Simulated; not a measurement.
Input:

```
NaI
1.0
    4.73146     0.00000     0.00000
    0.00000     4.73146     0.00000
    2.36573    -2.36573     3.22324
Na I
1 1
Cartesian
  0.00000   0.00000   0.00000
  4.73146   0.00000   3.22324
```

No spin polarisation.

Method: Kohn–Sham DFT with the PBE functional, run with PAW and 420 eV plane waves, without spin-orbit coupling. Γ-centred 9×9×9 mesh, Fermi–Dirac width 0.05 eV.

**Question.** Predict the electron mass, space group and pressure.

**Answer.** Electron mass: 0.28 mₑ (at Γ)
Space group: I4/mmm (No. 139)
Pressure (mean of the normal stresses, compression positive): -0.46 GPa

Spin-orbit coupling, missing from the scalar runs, can matter with I. The levels and masses belong to the bands next to the band gap. The cells carry an imposed strain or load. Effective masses come from finite differences of ±0.01 Å⁻¹. Whether these cells are dynamically stable was not tested. The cell was made from NaI in the rock salt structure (space group Fm-3m, No. 225) by this change: biaxial strain +2.50 %, plane normal [001], relaxed out of plane.
